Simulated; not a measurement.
**What uniaxial strain ε_zz = +1.20 % does to KTaO3**

Consider KTaO3 in the cubic perovskite structure (space group Pm-3m, No. 221; a = 3.9520 Å). Axes: x, y, z lie along the cube axes.

One thing is altered: the cell is stretched by 1.20 % along z with no lateral relaxation, at fixed cell. The atoms stay on their symmetric sites, where the forces vanish by symmetry, so a polar off-centre shift of Ta was not tried.

Method: Kohn–Sham DFT with the LDA functional, run with PAW and 420 eV plane waves, without spin-orbit coupling. k-mesh 8×8×8 (Γ-centred); smearing 0.05 eV (Fermi–Dirac).

* **Volume per atom**: 12.49 Å³ (base 12.34 Å³)
* **Space group**: P4/mmm (No. 123) (base Pm-3m (No. 221))
* **Shortest interatomic distance**: 1.976 Å (base 1.976 Å)
* **Energy relative to the base (free energy F)**: +2.6 meV/atom
* **Band gap**: 2.09 eV (base 2.13 eV)
* **Gap character**: indirect, A → Γ
* **Smallest direct gap**: 2.70 eV (base 2.73 eV)
* **Stress (xx, yy, zz, yz, xz, xy; compression positive)**: (-0.96, -0.96, -5.53, 0.00, 0.00, 0.00) GPa

Final structure:

```xyz
5
Lattice="3.9520 0.0000 0.0000 0.0000 3.9520 0.0000 0.0000 0.0000 3.9994" Properties=species:S:1:pos:R:3 pbc="T T T"
K      0.0000     0.0000     0.0000
Ta     1.9760     1.9760     1.9997
O      1.9760     0.0000     1.9997
O      0.0000     1.9760     1.9997
O      1.9760     1.9760     0.0000
```

Cost of the whole job for the changed cell (relaxation, final SCF and bands): about 17 core-seconds (a rough figure).

With Ta present, leaving out spin-orbit coupling can change the band edges. Whether these cells are dynamically stable was not tested. k-point labels follow each cell's own Brillouin zone.
